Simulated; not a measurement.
**A computed series for Na2S: element substitutions**

The reference is Na₂S in the anti-CdI2 type structure (space group P-3m1, No. 164; a = 4.297 Å, c = 4.064 Å).

Each row replaces one element on all its sites; cell and atoms are relaxed.

Computed with PBEsol-D3(BJ), spin-orbit coupling left out.

Candidates:
(a) Na → Cs
(b) S → Se
(c) S → Te
(d) Na → Rb

For the base:

```
Item               Result
---------------  --------
Volume per atom  21.66 Å³
```

Order them by volume per atom, highest first.

(a) Na → Cs (40.81 Å³), (d) Na → Rb (33.63 Å³), (c) S → Te (28.16 Å³), (b) S → Se (23.75 Å³)

Swap products start from the parent's structure and symmetry; they can be hypothetical, and stability was not tested. The base is a generated model structure; Na2S need not exist in this form.
